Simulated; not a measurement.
Inside the gap of an insulator the Bloch states are evanescent, with a wavenumber k + iκ along the transport direction.

Consider the following.

```
CELL_PARAMETERS angstrom
      3.94621     0.00000     0.00000
     -1.97310     3.41752     0.00000
      1.97310     1.13917     3.22206
ATOMIC_POSITIONS crystal
  Ba 0.00000 0.00000 0.00000
  O  0.00000 0.50000 0.50000
```

The cell is taken as given; by r2SCAN it stands under a pressure of -1.4 GPa.

Transport runs along the normal of the first two printed cell vectors, the (111) plane of the conventional cell.

No gap correction and no spin-orbit coupling; mid-gap is the computed energy nearest the middle.

### Question
Give the band gap and the smallest decay constant κ at mid-gap that r2SCAN yields.

### Answer
Gap 2.44 eV on a 12×12×12 mesh; κ = 0.363 1/Å, at (0.500, 0.000) of the in-plane reciprocal vectors. At the zone centre the slowest state has κ = 0.36 1/Å.
